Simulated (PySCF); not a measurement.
PySCF 2.14.0, PBE/def2-tzvp, df: Si(Me)3(NMe2) (CN(C)[Si](C)(C)C), 22 atoms. The geometry is a generated start, not checked to be a minimum at this level.

```python
import time
import numpy
from pyscf import lib
from pyscf import gto, scf, dft, mp, cc, sgx
lib.logger.TIMER_LEVEL = 4
t0 = time.perf_counter()

mol = gto.M(
    atom='''
C      1.69190000    -1.00060000     1.03460000
N      1.10410000    -0.02070000     0.15260000
C      1.98760000     0.30070000    -0.94160000
Si    -0.61400000     0.15240000     0.00760000
C     -1.48200000    -1.21290000    -1.02150000
C     -1.34870000     0.12500000     1.76460000
C     -0.95610000     1.83380000    -0.82130000
H      1.04650000    -1.16220000     1.89190000
H      1.85360000    -1.95920000     0.52800000
H      2.65900000    -0.63770000     1.38950000
H      2.17620000    -0.56750000    -1.58390000
H      1.55670000     1.09210000    -1.54610000
H      2.94670000     0.64460000    -0.54840000
H     -1.32530000    -2.19660000    -0.58670000
H     -2.55350000    -1.05020000    -1.07950000
H     -1.10440000    -1.24520000    -2.04000000
H     -0.80670000     0.77690000     2.44040000
H     -1.34310000    -0.87400000     2.18900000
H     -2.38150000     0.45710000     1.74380000
H     -2.00120000     2.10120000    -0.71190000
H     -0.73970000     1.81310000    -1.88470000
H     -0.36620000     2.62980000    -0.37650000
''',
    basis='def2-tzvp',
    max_memory=16000,
    verbose=4,
)
mf = dft.RKS(mol, xc='pbe')
mf = mf.density_fit()
mf.chkfile = None
mf.kernel()
print('SCF converged:', mf.converged)
print('E(SCF) = %.10f' % mf.e_tot)
print('basis functions:', mol.nao_nr())
print('integrals held in memory:', getattr(mf, '_eri', None) is not None)
t1 = time.perf_counter()
print('wall of the SCF part: %.3f s' % (t1 - t0))
g = mf.nuc_grad_method()
g.kernel()
print('wall after the SCF: %.3f s' % (time.perf_counter() - t1))
print('run ended')
```

The program reports basis functions: 313, grid points: 250792.

Hardware: Arm Neoverse V2, 96 cores on 1 socket, no SMT, 1 L3 cache group.

Wall times, medians of two to five repeats, each run alone on the node (launch to exit). Unless noted, each process is bound to its own block of adjacent cores. The times hold for this build (PyPI wheel: OpenMP (GNU), a bundled serial OpenBLAS 0.3.3 under its C layer, NumPy's threaded OpenBLAS held to generic ARMv8 kernels, libcint, Libxc). Scratch files lie in a memory file system.

Started as
```bash
OMP_NUM_THREADS=32 OPENBLAS_NUM_THREADS=1 python -u run.py
```
(32 threads, 1 BLAS thread, mf.grids.level = 3 (default)) it takes 8.3 s and 13 Fock builds (products with the orbital Hessian counted alike).

Problem. Estimate the wall time with mf.grids.level = 4.

Solution. About 13 s (2 runs within 2 %): 1.5× as long. The grid goes from 250792 to 435456 points and the exchange-correlation step, SCF and gradient together, from 6 to 10 s. Change in the result: energy 0.017 meV/atom, forces (largest component) 1.1 meV/Å.
